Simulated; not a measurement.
Input and output of a self-consistent single point for BP (Imm2, 2 atoms in the cell) (unnamed code).

Computed with PBE (plane waves, PAW; the unnamed code).

The change in words: 1 x 1 x 1 supercell, one P atom moved by 0.02 angstrom along z. Reference geometry:
```yaml
crystal:
  lattice:
    - [0.00000, 2.28135, 2.28135]
    - [2.28135, 0.00000, 2.28135]
    - [2.28135, 2.28135, 0.00000]
  atoms:
    - { symbol: B, position: [0.00000, 0.00000, 0.00000] }
    - { symbol: P, position: [0.25000, 0.25000, 0.25000] }
```

Reference input (self-consistent single point, DFT, PBE, plane waves, default PAW files): basis.ecutwfc = 420 eV; kpoints.mp_grid.grid = 9 9 9; hamiltonian.xc = pbe; hamiltonian.pseudopotentials = {kind: paw} (the program's default PAW files); scf.occupations.method = fermi_dirac; scf.occupations.width = 0.05 eV. This run's input differs from it in these lines:

Unnamed-code input:
```diff
@@ -7,3 +7,3 @@
     - { symbol: B, position: [0.00000000, 0.00000000, 0.00000000] }
-    - { symbol: P, position: [0.25000000, 0.25000000, 0.25000000] }
+    - { symbol: P, position: [0.25438300, 0.25438300, 0.24561700] }
 basis:
```

Log, with long lists cut:

```
SCF iter   1: F=—  HF=-912.441681 eV  |F-HF|=—  |Δ(HF+E_count)|=         —  Δρ=1.56e-3  dr2=5.38e-4  ethr=1.77e-3  ⟨swp⟩=6.0  Hψ=9268  notcnv=0
all-band conjugate gradients solve this SCF's bands
preconditioner: auto → none
SCF iter   2: F=—  HF=-912.441812 eV  |F-HF|=—  |Δ(HF+E_count)|=   1.31e-4  Δρ=8.90e-4  dr2=1.92e-4  ethr=6.73e-6  ⟨swp⟩=2.2  Hψ=2528  notcnv=0
SCF iter   3: F=—  HF=-912.441771 eV  |F-HF|=—  |Δ(HF+E_count)|=   4.07e-5  Δρ=4.08e-4  dr2=1.93e-5  ethr=2.40e-6  ⟨swp⟩=2.0  Hψ=1407  notcnv=0
SCF iter   4: F=—  HF=-912.441793 eV  |F-HF|=—  |Δ(HF+E_count)|=   2.15e-5  Δρ=1.41e-4  dr2=5.99e-6  ethr=2.42e-7  ⟨swp⟩=2.0  Hψ=1501  notcnv=0
SCF iter   5: F=—  HF=-912.441791 eV  |F-HF|=—  |Δ(HF+E_count)|=   1.46e-6  Δρ=4.65e-5  dr2=6.56e-7  ethr=7.48e-8  ⟨swp⟩=2.0  Hψ=1367  notcnv=0
SCF iter   6: F=-912.441791 eV  HF=-912.441791 eV  |F-HF|=4.39e-8  |Δ(HF+E_count)|=   1.70e-7  Δρ=1.41e-5  dr2=6.08e-8  ethr=1.25e-9  ⟨swp⟩=4.0  Hψ=5743  notcnv=0
SCF 1 converged in 6 iterations: F = -912.441791 eV  dr2 = 6.08e-8
Free energy (F): -912.441791 eV
Internal energy: -912.441791 eV  (E = F + TS)
E sigma→0 (E₀):  -912.441791 eV
Entropy (-TS):   -0.000000 eV (-0.000 meV/atom)
Fermi energy:    9.715632 eV
--- Forces (eV/Å), atoms counted from 1 ---
  atom   1  B      0.00000000     0.00000000     0.36961757
  atom   2  P     -0.00000000     0.00000000    -0.36959884
--- Stress (GPa, compression-positive) ---
       -1.441487      -0.898327       0.000000
       -0.898327      -1.441487       0.000000
        0.000000       0.000000      -1.483925
  P = ⅓ Tr σ = -1.4556 GPa (-14.556 kbar)
  The stress holds the Pulay correction. Without it, at fixed plane waves, as pw.x and ABINIT print it: P = -1.5820 GPa
```

The run converged in 6 iterations. Against the reference run the free energy goes up by 1.8 meV/atom, the pressure hardly changes (-1.49 to -1.46 GPa), the largest force goes from 0.000 to 0.370 eV/Å and the gap on the mesh goes from 1.285 to 1.126 eV.

The starting cell has typed, rounded lattice constants, without a prior relaxation at this level. Its lattice was rescaled by up to half a per cent. For this run, on top of that: 1 x 1 x 1 supercell, one P atom moved by 0.02 angstrom along z. The unnamed code's pressure includes its estimate of the finite-basis (Pulay) stress.
